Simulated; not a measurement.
Reference: BaTiO3 (Pm-3m), PBEsol, rigid bands (plane waves, PAW, scalar-relativistic); axes and stresses refer to this cell.

```
BaTiO3
1.0
    3.96987     0.00000     0.00000
    0.00000     3.96987     0.00000
    0.00000     0.00000     3.96987
Ba Ti O
1 1 3
Cartesian
  1.98493   1.98493   1.98493
  0.00000   0.00000   0.00000
  1.98493   0.00000   0.00000
  0.00000   1.98493   0.00000
  0.00000   0.00000   1.98493
```

The Seebeck coefficient, p-type 1e19 cm⁻³ is 547 μV/K. The Seebeck coefficient, n-type 1e19 cm⁻³ comes out as -408 μV/K. The hole conductivity mass is 1.91 mₑ.

```csv
Change,"Seebeck coefficient, p-type 1e19 cm⁻³","Seebeck coefficient, n-type 1e19 cm⁻³",hole conductivity mass
hydrostatic pressure -2 GPa with spin-orbit coupling,548 μV/K,[?],1.91 mₑ
uniaxial stress zz = -3 GPa (compression positive) with spin-orbit coupling,536 μV/K,[?],[?]
uniaxial stress zz = 3 GPa (compression positive) with spin-orbit coupling,535 μV/K,-399 μV/K,1.78 mₑ
```

What belongs in the gaps?


- hydrostatic pressure -2 GPa with spin-orbit coupling, Seebeck coefficient, n-type 1e19 cm⁻³: -407 μV/K
- uniaxial stress zz = -3 GPa (compression positive) with spin-orbit coupling, Seebeck coefficient, n-type 1e19 cm⁻³: -401 μV/K
- uniaxial stress zz = -3 GPa (compression positive) with spin-orbit coupling, hole conductivity mass: 1.80 mₑ

Masses are for dilute carriers at 300 K, harmonic means over directions unless an axis is named. Seebeck coefficients are for the stated density at 300 K, with one relaxation time for all states and whether or not that doping can be reached. Spin-orbit coupling is left out unless a row names it. Stresses and pressures are the targets of the relaxation.  The structure type is held under load, also where the real crystal would transform.

BaTiO3 (Pm-3m) is not the form stable at room temperature and pressure; it is a metastable, high-pressure, high- or low-temperature or hypothetical form.
